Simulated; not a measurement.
The parent structure is RbCl in the rock salt structure (space group Fm-3m, No. 225).

```yaml
crystal:
  lattice:
    - [0.00000, 3.30692, 3.30692]
    - [3.30692, 0.00000, 3.30692]
    - [3.30692, 3.30692, 0.00000]
  atoms:
    - { symbol: Cl, position: [0.00000, 0.00000, 0.00000] }
    - { symbol: Rb, position: [0.50000, 0.50000, 0.50000] }
```

Cartesian axes are those of the cell as printed.

Computed with r2SCAN, PAW, 500 eV (without spin-orbit coupling).

Base values:

The band gap is 5.55 eV. The shortest interatomic distance comes out as 3.307 Å.

One thing is altered: a free-standing slab of 7 layers (14 atoms, 2 a layer) is cut normal to the z axis, with 15 Å of vacuum and the in-plane cell held at bulk.

Q: How does this affect the band gap, excess energy per area of both faces, change of the spacing d23 from its bulk value of 3.307 Å, gap character and shortest interatomic distance?

A: The band gap shrinks by 0.08 eV to 5.47 eV; the excess energy per area of both faces (slab less bulk energy over the cell's area: twice a surface energy) comes out as 0.26 J/m²; the change of the spacing d23 from its bulk value of 3.307 Å is +0.1 %; the gap character amounts to direct at Γ; the shortest interatomic distance shrinks by 0.033 Å (3.307 Å → 3.274 Å).

Slab and bulk use different k-meshes, which limits the precision of the excess energy. Stability against distortions was not tested. k-point labels follow each cell's own Brillouin zone.
